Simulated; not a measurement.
End structure of a constructed model of the (0001) surface of hcp Co, ferromagnetic, a pseudomorphic layer of Cr in the host's stacking (bottom of the slab: a bare face, its two planes held):

```xyz
7
Lattice="2.4929 0.0000 0.0000 -1.2465 2.1589 0.0000 0.0000 0.0000 28.5000" Properties=species:S:1:pos:R:3 pbc="T T T"
Co     1.2465     0.7196     8.0259
Co     0.0000     1.4393    10.0422
Co     1.2465     0.7196    12.0742
Co     0.0000     1.4393    14.0937
Co     1.2465     0.7196    16.0946
Co     0.0000     1.4393    18.1389
Cr     1.2465     0.7196    20.0835
```

Slab: 7 atoms, 12.4 Å thick at the start with caps and adatoms (thin: gaps and levels are the slab's own); k 17x17x1, smearing 0.1 eV, dipole-corrected; 2 atoms held, the rest relaxed; held to the start's symmetry, so lower structures may exist; spin-polarised, ending with about 8.8 μB a cell (Cr was started at 3 μB parallel to Co and ended almost unpolarised, at about -0.2 μB; other starting moments, such as Cr antiparallel to Co, may lead to a lower state with another work function); orders that need a larger cell were not tried, no spin-orbit, no U. In PBE it is, or lies within 0.01 eV a 1x1 cell of, the lowest of the 2 structures of its composition computed so far; subsurface sites and larger cells were not tried.

Problem. What is the computed work function of the top face (PBE)?

Solution. 5.29 eV
